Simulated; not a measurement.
Point defect Ge on the Zn site + O vacancy (Ge_Zn+V_O) in wurtzite ZnO

These are PBE, PAW (plane waves to 420 eV) values and carry that method's errors. A supercell of 96 sites (3×2×2 repeats of a cell of 8 atoms) was used; the energies come from a 2×2×2 shifted sampling of its zone. Sites at the start: the Zn site; O 2.00 Å away. Finite-size and sampling errors can reach tenths of an eV here. Levels are measured in PBE's own, too narrow, gap. Spin–orbit coupling is left out. Each state is the lowest found from its start.

The name describes the start; the neighbours show where the atoms ended.

```csv
charge,moment (μB),largest move off a lattice site (Å),neighbours of the last Ge atom of the defect at the end (Å)
+2,not spin-polarised,0.31,"O 1.91, O 1.91, O 1.92"
+1†,quenched,0.26,"O 1.92, O 1.92, O 1.92"
0,not spin-polarised,0.27,"O 1.92, O 1.92, O 1.92"
−1†,quenched,0.33,"O 1.96, O 1.96, O 1.96"
```

† Not settled in this cell, so no level is given: charge +1: a level filled in part; charge −1: a level filled in part.

Starting moments that weren't kept: charge +1 began with 1 μB and ended with 0.0; charge −1 began with 1 μB and ended with 0.0.

All states together cost around 9 core-hours (rough).
